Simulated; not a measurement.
Mg: pressure series

Base system: Mg in the hcp (Mg type) structure (space group P6_3/mmc, No. 194).

```
CELL_PARAMETERS angstrom
      3.16673     0.00000     0.00000
     -1.58337     2.74247     0.00000
      0.00000     0.00000     5.18900
ATOMIC_POSITIONS crystal
  Mg 0.66667 0.33333 0.25000
  Mg 0.33333 0.66667 0.75000
```

Cell and atoms are relaxed at each pressure.

Computed with plane-wave PAW DFT at the PBEsol level (unnamed code 420 eV), no SOC, on a 17×17×9 k-mesh with 0.05 eV Fermi-Dirac smearing. The c/a ratio is not converged with the k-mesh: on 12×12×6, the base relaxed to about a = 3.189 Å and c = 5.114 Å, which shifts c/a by more than its whole change along this series. The trend in c/a is therefore not reliable, and the shortest distances carry an error of some hundredths of an Å.

Notes on the quantities. enthalpy: H = E + PV relative to the base's energy.

```csv
case,c/a ratio,shortest interatomic distance,enthalpy
base,1.639,3.167 Å,–
pressure −2 GPa,1.641,3.229 Å,-0.29 eV/atom
pressure −1 GPa,1.640,3.196 Å,-0.14 eV/atom
pressure 0.9 GPa,1.638,3.143 Å,+0.13 eV/atom
pressure 2.1 GPa,1.637,3.115 Å,+0.29 eV/atom
pressure 4.5 GPa,1.634,3.067 Å,+0.60 eV/atom
pressure 9 GPa,1.631,2.992 Å,+1.15 eV/atom
pressure 15 GPa,1.628,2.916 Å,+1.84 eV/atom
pressure 22.5 GPa,1.626,2.844 Å,+2.63 eV/atom
pressure 30 GPa,1.626,2.787 Å,+3.37 eV/atom
```

Load acts through the strain it causes; cell and atoms are relaxed under it. Whether these cells are dynamically stable was not tested. No other phases were tried under pressure.
